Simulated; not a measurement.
Reference: Nb (Im-3m), PBEsol, rigid bands (plane waves, PAW, scalar-relativistic); axes and stresses refer to this cell.

```yaml
crystal:
  lattice:
    - [-1.63600, 1.63600, 1.63600]
    - [1.63600, -1.63600, 1.63600]
    - [1.63600, 1.63600, -1.63600]
  atoms:
    - { symbol: Nb, position: [0.00000, 0.00000, 0.00000] }
```

- density of states at the Fermi level per atom = 1.42 states/eV
- Drude plasma energy = 9.4 eV
- resistivity times mean free path = 3.8 ×10⁻¹⁶ Ω·m²

```tsv
Change	density of states at the Fermi level per atom	Drude plasma energy	resistivity times mean free path
biaxial stress xx = yy = -1 GPa (compression positive)	…	9.4 eV	…
biaxial stress xx = yy = -2 GPa (compression positive)	1.44 states/eV	9.3 eV	…
functional PBE, cell relaxed with it	…	9.1 eV	3.9 ×10⁻¹⁶ Ω·m²
uniaxial stress zz = 1 GPa (compression positive)	1.42 states/eV	9.4 eV	3.8 ×10⁻¹⁶ Ω·m²
```

Question: Fill in the missing entries.

Answer: 
- biaxial stress xx = yy = -1 GPa (compression positive), density of states at the Fermi level per atom: 1.43 states/eV
- biaxial stress xx = yy = -1 GPa (compression positive), resistivity times mean free path: 3.8 ×10⁻¹⁶ Ω·m²
- biaxial stress xx = yy = -2 GPa (compression positive), resistivity times mean free path: 3.8 ×10⁻¹⁶ Ω·m²
- functional PBE, cell relaxed with it, density of states at the Fermi level per atom: 1.49 states/eV

Metals at this level; values at 300 K, both spins, means over directions. As a rough test of the mesh, the Fermi surface's area from every second k point differs by up to 3 %. The product of resistivity and mean free path takes one path for all states. Spin-orbit coupling is left out unless a row names it. Stresses and pressures are the targets of the relaxation.  The structure type is held under load, also where the real crystal would transform.
